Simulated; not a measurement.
**What pressure 4.5 GPa does to ZnInGaO4**

The parent structure is ZnInGaO₄ (space group R3m, No. 160; a = 3.315 Å, c = 25.754 Å (hexagonal axes)). It is an ordered model with Ga and Zn on separate sites; in the real crystal (R-3m) they share one site at random.

Modification: cell and atoms relaxed at a pressure of 4.5 GPa.

The values are results of an electronic-structure code, PBEsol, PAW, cutoff 420 eV, scalar-relativistic without spin-orbit coupling, earlier PAW set, not measurements. Settings: 12×12×12 k-points, 0.05 eV Fermi–Dirac smearing.

Volume per atom: 11.39 Å³ (base 11.67 Å³)
Lattice parameter a: 3.288 Å (base 3.315 Å)
c/a ratio: 7.765 (base 7.769)
Shortest interatomic distance: 1.899 Å (base 1.914 Å)
Enthalpy H = E + PV relative to the base's energy: +0.32 eV/atom
Band gap: 1.27 eV (base 1.17 eV)
Gap character: direct at Γ (base direct at Γ)
Mean gap deformation potential ΔEg/Δln V: -3.8 eV
Width of the top valence band: 0.54 eV (base 0.50 eV)
Valence-band top at Γ (three highest levels, from the VBM): 0.00, 0.00, -0.61 eV (base 0.00, 0.00, -0.57 eV)

Load acts through the strain it causes; cell and atoms are relaxed under it. Whether these cells are dynamically stable was not tested.
